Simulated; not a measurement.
Start of a relaxation of zinc blende GaP, (110) cell, strained to AlAs (held in plane at the lattice of AlAs):

```xyz
4
Lattice="4.0512 0.0000 0.0000 0.0000 5.7272 0.0000 0.0000 0.0000 3.7868" Properties=species:S:1:pos:R:3 pbc="T T T"
Ga     0.0000     0.0000     0.0000
P      2.0256     1.4318     0.0000
Ga     2.0256     2.8636     1.8934
P      0.0000     4.2954     1.8934
```

Method: PBE (plane waves to 420 eV, PAW). No spin–orbit coupling. Its k-point mesh 8×6×8, Fermi–Dirac width 0.01 eV.

Held fixed: cell quantities a, b, angles; free forces relaxed under 0.01 eV/Å.

Q: What does it relax into, and how much energy is released?

A: The energy falls by 0.018 eV, and the end has space group Imm2, which the start had and the run cannot lower.

```xyz
4
Lattice="4.0512 0.0000 0.0000 0.0000 5.7272 0.0000 0.0000 0.0000 3.8301" Properties=species:S:1:pos:R:3 pbc="T T T"
Ga     0.0000     0.0157     0.0000
P      2.0256     1.4161     0.0000
Ga     2.0256     2.8793     1.9150
P      0.0000     4.2797     1.9150
```
